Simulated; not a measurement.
## Defect calculation: Nb vacancy in NbAs (I4_1md)

Calculation: PBE, PAW (plane waves to 420 eV). Cell and caveats: 72-site cell; 4×4×3 shifted k-points; start: the Nb site; not converged in cell size; the relaxation kept the symmetry of the starting site; flagged in the runs: a host that isn't quite at rest in this cell.

Neighbours after relaxation, in Å: of the emptied site: As 2.55, As 2.55, As 2.58, As 2.58, As 2.58, As 2.58.

Formation energies E_f are those of the neutral cell. Chemical conditions: As-rich (Δμ(Nb) = -1.39 eV; equilibrium with elemental As, leaving out the competing compound NbAs2, which would end the range earlier and raise this E_f); Nb-rich (Δμ(Nb) = 0.00 eV; only phases computed here count, gases as isolated molecules at 0 K). Reference phases: Nb: bcc Nb.

```tsv
charge	moment (μB)	largest move off a lattice site (Å)	E_f, As-rich (eV)	E_f, Nb-rich (eV)
0	not spin-polarised	0.10	2.04	3.43
```

Flagged in the runs: a host that isn't quite at rest in this cell.

All states together cost about 100 core-minutes (a rough figure).
